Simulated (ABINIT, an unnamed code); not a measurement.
An unnamed-code input for a self-consistent single point of ScCuO₂ (P1, 8 atoms in the cell) (DFT, LDA (PW92), plane waves, PAW files made with PBE):

Unnamed-code input:
```yaml
crystal:
  lattice:
    - [3.221380, 0.000000, 0.000000]
    - [-1.610690, 2.789797, 0.000000]
    - [0.000000, 0.000000, 11.380100]
  atoms:
    - { symbol: Sc, position_ang: [0.048867, -0.010208, -0.030647] }
    - { symbol: Sc, position_ang: [0.005165, 0.032504, 5.677190] }
    - { symbol: Cu, position_ang: [1.541042, 0.937090, 8.530694] }
    - { symbol: Cu, position_ang: [-0.000185, 1.841007, 2.841053] }
    - { symbol: O, position_ang: [0.049131, 1.905183, 4.691606] }
    - { symbol: O, position_ang: [1.582474, 0.909859, 6.730248] }
    - { symbol: O, position_ang: [1.587254, 0.955651, 10.401423] }
    - { symbol: O, position_ang: [0.018322, 1.798306, 0.988771] }
basis:
  ecutwfc: 30.9 Ry
kpoints:
  mp_grid:
    grid: [5, 5, 2]
hamiltonian:
  xc: lda
  pseudopotentials:
    paw: { folder: ./paw }
    kind: paw
scf:
  occupations:
    method: fixed
output:
  forces: true
  eigenvalues: true
  stress: true
```

**Question.** Write the same calculation as an input for ABINIT.

**Answer.** One input that does it (others would too):

```
# ScCuO2, JTH v2.0 LDA PAW
pp_dirpath "./"
pseudos "Sc.LDA_PW-JTH.xml, Cu.LDA_PW-JTH.xml, O.LDA_PW-JTH.xml"
acell 3*1.0
rprim
         6.0875259433    0.0000000000    0.0000000000
        -3.0437629717    5.2719522733    0.0000000000
         0.0000000000    0.0000000000   21.5052722709
natom 8
ntypat 3
znucl 21 29 8
typat 1 1 2 2 3 3 3 3
xred
         0.0133400000    0.9963410000    0.9973070000
         0.0074290000    0.0116510000    0.4988700000
         0.6463290000    0.3358990000    0.7496150000
         0.3298960000    0.6599070000    0.2496510000
         0.3567070000    0.6829110000    0.4122640000
         0.6543100000    0.3261380000    0.5914050000
         0.6640010000    0.3425520000    0.9140010000
         0.3279880000    0.6446010000    0.0868860000
ecut 30 Ha
pawecutdg 60 Ha
pawovlp -1
pawxcdev 0
occopt 1
nband 44
kptopt 1
ngkpt 5 5 2
nshiftk 1
shiftk 0 0 0
nstep 60
tolvrs 1.0e-11
diemac 6
prtwf 0
prtden 0
enunit 1
```

Basis, cutoffs, solver keys and any potentials are the target program's own. This input uses DFT, LDA (PW92), plane waves, PAW (JTH v2.0 LDA PAW). LDA parametrisations can differ slightly between programs.

The starting cell comes from a database of computed structures (which also holds hypothetical and non-ambient phases and stackings), without a prior relaxation at this level. Its atoms were displaced at random from the sites of space group no. 194.
